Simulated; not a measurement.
A 53-atom cell of W vacancy + Mg on the W site in bcc W, charge 0, off equilibrium (a step of a relaxation). Method: PBE, PAW (plane waves to 420 eV). 4×4×4 shifted k-points, no spin polarisation. The relaxation began from host sites. No random moves were made, so the site's symmetry is held.

```
53
Lattice="9.553 0.000 0.000 0.000 9.553 0.000 0.000 0.000 9.553" Properties=species:S:1:pos:R:3 pbc="T T T"
Mg     1.537     1.537     1.537
W     -0.033    -0.033     3.213
W      1.591     1.591     4.752
W      0.001     0.001     6.396
W      1.585     1.585     7.987
W     -0.033     3.213    -0.033
W      1.591     4.752     1.591
W     -0.016     3.191     3.191
W      1.589     4.778     4.778
W      0.002     3.179     6.370
W      1.593     4.784     7.960
W      0.001     6.396     0.001
W      1.585     7.987     1.585
W      0.002     6.370     3.179
W      1.593     7.960     4.784
W      0.003     6.374     6.374
W      1.579     7.981     7.981
W      3.213    -0.033    -0.033
W      4.752     1.591     1.591
W      3.191    -0.016     3.191
W      4.778     1.589     4.778
W      3.179     0.002     6.370
W      4.784     1.593     7.960
W      3.191     3.191    -0.016
W      4.778     4.778     1.589
W      3.199     3.199     3.199
W      4.775     4.775     4.775
W      3.178     3.178     6.375
W      4.779     4.779     7.963
W      3.179     6.370     0.002
W      4.784     7.960     1.593
W      3.178     6.375     3.178
W      4.779     7.963     4.779
W      3.180     6.371     6.371
W      4.775     7.962     7.962
W      6.396     0.001     0.001
W      7.987     1.585     1.585
W      6.370     0.002     3.179
W      7.960     1.593     4.784
W      6.374     0.003     6.374
W      7.981     1.579     7.981
W      6.370     3.179     0.002
W      7.960     4.784     1.593
W      6.375     3.178     3.178
W      7.963     4.779     4.779
W      6.371     3.180     6.371
W      7.962     4.775     7.962
W      6.374     6.374     0.003
W      7.981     7.981     1.579
W      6.371     6.371     3.180
W      7.962     7.962     4.775
W      6.373     6.373     6.373
W      7.969     7.969     7.969
```

Which atoms (counted from 1) feel the largest forces, and how much energy is released by the end of this relaxation?


```json
[
 {"atom": "Mg1", "Fx": "-0.26", "Fy": "-0.26", "Fz": "-0.26", "size (eV/Å)": "0.44"},
 {"atom": "W4", "Fx": "0.00", "Fy": "0.00", "Fz": "0.13", "size (eV/Å)": "0.13"},
 {"atom": "W12", "Fx": "0.00", "Fy": "0.13", "Fz": "0.00", "size (eV/Å)": "0.13"},
 {"atom": "W36", "Fx": "0.13", "Fy": "0.00", "Fz": "0.00", "size (eV/Å)": "0.13"}
]
```
Relaxation lowers the energy by 0.031 eV.
